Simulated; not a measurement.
Structures of equal composition on the (115) surface of silicon: 2 pairs of surface atoms bonded, Ge on all surface atoms, no caps; 2 pairs of surface atoms bonded, Ge on all atoms bonded under the surface atoms, no caps. The slabs share one bottom face, and each structure is named by its start. These are constructed structures in small cells; real faces may alloy, dewet or reconstruct in larger ones, and not all known structures of the face are among them. Slabs of about 16 Å, Fermi-Dirac smearing of 0.025 eV. Bottom of the slabs: built like the top, H on every dangling bond, free. Relaxed from the named starts with such symmetry as they have, on meshes of like density; energies extrapolated to zero smearing; spin only where a row says so; no spin-orbit coupling, no U. Brackets mark spin-polarised runs, whose order is one that fits the cell. Where a second, spin-polarised start was run, the lower counts.

Calculation: PBE (plane waves to 420 eV, PAW).

Order them by energy per 1x1 cell (lowest first) at the level PBE.

2 pairs of surface atoms bonded, Ge on all surface atoms, no caps (0.000 eV, gap 0.47 eV on the mesh), 2 pairs of surface atoms bonded, Ge on all atoms bonded under the surface atoms, no caps (0.832 eV, gap 0.51 eV on the mesh)
